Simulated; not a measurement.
A computed series for Cd: element substitutions

The reference is Cd in the hcp (Mg type) structure (space group P6_3/mmc, No. 194; a = 2.9458 Å, c = 5.6030 Å).

Each row replaces one element on all its sites; cell and atoms are relaxed.

Computed with PBEsol (PAW, without spin-orbit coupling).

| case | shortest interatomic distance | c/a ratio | density |
|---|---|---|---|
| base | 2.946 Å | 1.902 | 8.87 g/cm³ |
| Cd → In | 3.306 Å | 1.642 | 7.42 g/cm³ |
| Cd → Be | 2.203 Å | 1.574 | 1.91 g/cm³ |
| Cd → Mg | 3.167 Å | 1.639 | 1.79 g/cm³ |

Swap products start from the parent's structure and symmetry; they can be hypothetical, and stability was not tested.
